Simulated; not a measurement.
Base system: BaSnO3 in the cubic perovskite structure (space group Pm-3m, No. 221; a = 4.176 Å).

Level of theory: PBE, PAW, 420 eV (spin-orbit coupling left out), earlier PAW set.

One change was made to it. Results:

```tsv
quantity	base	after
density	6.93 g/cm³	6.88 g/cm³
electron mass (principal values)	0.13 mₑ (at Γ)	0.12 mₑ (at Γ)
gap character	indirect, R → Γ	indirect, R → Γ
band gap	0.48 eV	0.39 eV
```

Q: Which change produced these results?
(A) pressure 1.5 GPa
(B) pressure −2 GPa
(C) pressure 7.5 GPa
(D) pressure 10 GPa
(E) pressure −1 GPa

A: E, pressure −1 GPa. For comparison, the band gap in the other runs: pressure 10 GPa gives 1.27 eV; pressure 1.5 GPa gives 0.61 eV; pressure 7.5 GPa gives 1.09 eV; pressure −2 GPa gives 0.30 eV.

Load acts through the strain it causes; cell and atoms are relaxed under it. Effective masses come from finite differences of ±0.01 Å⁻¹. One number stands for values within 4 % of each other. Whether these cells are dynamically stable was not tested. Competing high-pressure phases were not computed.
